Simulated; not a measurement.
**Step by step: formation energy of AgC16 (Cm) from the elements**

We look at the formation energy of AgC16 (Cm) from the elements. Reaction: Ag (fcc) + 16 C (graphite) → AgC16 (Cm). Negative: the products are lower in energy. The value is per atom of the solid.

AgC16 (Cm), 17 atoms in the cell; this is a structure built by hand that this text hasn't matched to a measured one. Conventional cell: a = 8.5341 Å, b = 4.9272 Å, c = 9.6197 Å, α = γ = 90.00°, β = 98.49°.

The program with PAW potentials; structures come from PBE+D3(BJ) relaxations, nuclei static, no net charge. No starting moments were set, so a magnetic state of AgC16, which has an odd number of electrons, wasn't sought and could lie lower. The program runs with its default PAW set. Larger cells are relaxed on a coarser mesh till forces fall under 0.03 eV/Å, which some starts already meet.

Total energies of the cells in eV, at zero smearing width. They compare only within one column; the weights balance every element.

```tsv
cell	atoms	weight	PBE+D3(BJ)
AgC16 (Cm)	17	+1	-11605.77747
Ag (fcc)	1	−1	-7591.13318
C (graphite)	4	−4	-1004.33912
```

PBE+D3(BJ): (-11605.77747) − (-7591.13318) − 4 × (-1004.33912) = 2.712 eV; dividing by 17 atoms gives 0.16 eV/atom.

What follows from the PBE+D3(BJ) value: A formula unit of AgC16 has 17 atoms, so it forms with 0.1595 × 17 = 2.712 eV, or 261.7 kJ/mol at 96.485 kJ/mol per eV.
